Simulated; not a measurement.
# A computed series for MgTe: response to strain

Consider MgTe in the zinc blende structure (space group F-43m, No. 216; a = 6.509 Å). Axes: x, y, z lie along the cube axes.

Strains are applied to the cell and any free atomic positions relax; under biaxial strain the out-of-plane vector relaxes too.

Level of theory: PBE, PAW, 420 eV (without spin-orbit coupling).

```csv
"biaxial strain, plane normal [111], relaxed out of plane (%)",out-of-plane strain (%)
0,0.00
0.42,?
0.83,-0.65
1.25,-0.98
1.67,-1.30
2.08,-1.61
2.5,-1.92
```

Task: Fit ε⊥ = −νε + γε² (strains in %) to the rows shown and predict the withheld row.

Result: Least squares on the printed values gives ν = 0.80 (the biaxial Poisson response) and γ = 0.011 (largest residual 0.00 %); this predicts -0.33 %, and the run gives -0.33 %, in agreement.

No phonon test of stability was made.
